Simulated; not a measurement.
Results of r²SCAN (plane waves, PAW) for SrSnO3 (Pm-3m, No. 221, 5 atoms in the cell; start mp-546973; a measured phase of this formula has another space group).

Run with plane-wave cutoff 560 eV, 8×8×8 k mesh, Fermi–Dirac smearing 0.01 eV, scalar-relativistic PAW data made under PBE.

Cell (relaxed at this level):

```cif
data_O3SnSr
_chemical_formula_sum 'Sr1 Sn1 O3'
_space_group_name_H-M_alt 'Pm-3m'
_space_group_IT_number 221
_space_group_name_Hall '-P 4 2 3'
_cell_length_a 4.05903
_cell_length_b 4.05903
_cell_length_c 4.05903
_cell_angle_alpha 90.000
_cell_angle_beta 90.000
_cell_angle_gamma 90.000
loop_
_atom_site_label
_atom_site_type_symbol
_atom_site_symmetry_multiplicity
_atom_site_Wyckoff_symbol
_atom_site_fract_x
_atom_site_fract_y
_atom_site_fract_z
_atom_site_occupancy
Sr1 Sr 1 b 0.50000 0.50000 0.50000 1
Sn1 Sn 1 a 0.00000 0.00000 0.00000 1
O1 O 3 d 0.00000 0.00000 0.50000 1
```

### Question
What does this level give for the band gap and bulk modulus B0?

### Answer

* **band gap**: 2.23 eV (on the SCF k mesh)
* **bulk modulus B0**: 167 GPa

Note: the relaxation could not lower the start's symmetry, so the cell can be a saddle point above a distorted one; the bulk modulus is −V dP/dV from two relaxed cells at ±2 % in volume.

Spin–orbit coupling is not included.

The computed numbers hold no vibrational or temperature effects.

Computing time: about 23 core-seconds (a rough figure).

A start named mp-… is a Materials Project structure, which need not be a measured phase.
